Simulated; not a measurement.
Take ZrSe₂ in the fluorite structure (space group Fm-3m, No. 225; a = 6.5969 Å; a hypothetical phase, not in the database extracts checked) as the base.

(Cell as relaxed with PBE.)

Levels (PAW, earlier PAW set): PBE (420 eV, no SOC); PBEsol (420 eV, no spin-orbit coupling).

Each level relaxes its own structure.

```tsv
base	PBE	PBEsol
volume per atom	23.92 Å³	22.97 Å³
lattice parameter a	6.597 Å	6.508 Å
band gap	zero	zero
```

One thing is altered: Pb replaces 25.0 % of the Se, ordered in a cell of 6 atoms (starting symmetry R3m) and fully relaxed.

```
quantity              PBE  PBEsol
---------------  --------  ------
band gap             zero       …
volume per atom  25.50 Å³       …
```

### Question
Predict the PBEsol column.

### Answer

- band gap, PBEsol: zero
- volume per atom, PBEsol: 23.88 Å³

PBE's volume per atom lies 1.626 Å³ above PBEsol's (6.8 %); the two agree on the band gap. Neither level is exact; PBEsol is the comparison here, not a measurement.

These are small ordered cells, not random alloys; other orderings at the same x differ. Spin-orbit coupling, missing from the scalar runs, can matter with Pb. Stability against distortions was not tested. All final runs are without spin polarisation.
